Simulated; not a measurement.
Consider the following.

Host crystal: tetragonal HfO2, with a band gap (PBE, scalar-relativistic without spin-orbit coupling).

End structure of Cu on the 1x1 (101) surface of tetragonal HfO2 (a metastable polymorph) (cut with top plane O), one in a 1x1 cell, started at the site 'bridge Hf-O (span 2.0 Å)':

```yaml
crystal:
  lattice:
    - [3.60437, 0.00000, 0.00000]
    - [0.00000, 6.37980, 0.00000]
    - [0.00000, 0.00000, 27.00000]
  atoms:
    - { symbol: O, position: [0.50000, 0.49823, 0.35994] }
    - { symbol: O, position: [0.00000, 0.06249, 0.36635] }
    - { symbol: Hf, position: [0.00000, 0.67743, 0.39515] }
    - { symbol: Hf, position: [0.50000, 0.20103, 0.38953] }
    - { symbol: O, position: [0.50000, 0.82681, 0.41413] }
    - { symbol: O, position: [0.00000, 0.39012, 0.42622] }
    - { symbol: O, position: [0.50000, 0.16626, 0.46739] }
    - { symbol: O, position: [0.00000, 0.72762, 0.47620] }
    - { symbol: Hf, position: [0.00001, 0.35433, 0.50357] }
    - { symbol: Hf, position: [0.50000, 0.87114, 0.49639] }
    - { symbol: O, position: [0.50001, 0.49554, 0.52503] }
    - { symbol: O, position: [0.00000, 0.05618, 0.53138] }
    - { symbol: O, position: [0.50000, 0.84101, 0.57342] }
    - { symbol: O, position: [0.00000, 0.37796, 0.58873] }
    - { symbol: Hf, position: [0.00000, 0.02225, 0.60909] }
    - { symbol: Hf, position: [0.50000, 0.55667, 0.60712] }
    - { symbol: O, position: [0.50001, 0.12351, 0.64099] }
    - { symbol: O, position: [0.00001, 0.72243, 0.63683] }
    - { symbol: Cu, position: [0.50001, 0.32627, 0.69578] }
```

Slab: 19 atoms, 7.6 Å thick at the start under the adsorbate (thin: gaps and levels are the slab's own); k 6x3x1, smearing 0.01 eV, dipole-corrected; 8 atoms held, the rest relaxed; symmetry of the start imposed; spin-polarised, no spin-orbit, no U, no dispersion correction. The starting moment vanished. At the end its nearest host atoms are an O at 1.97 Å and a Hf at 2.81 Å. In PBE this state lies 0.05 eV over the lowest of the starts that converged ('bridge O-O (span 4.0 Å)').

A negative adsorption energy means that the adsorbate is more stable on the surface than in its reference.

**Question.** Predict the change of the step from the bottom to the top vacuum level, against the clean slab from PBE.

**Answer.** 0.31 eV

**Question.** What adsorption energy against an atom of fcc Cu does PBE give?

**Answer.** 2.32 eV
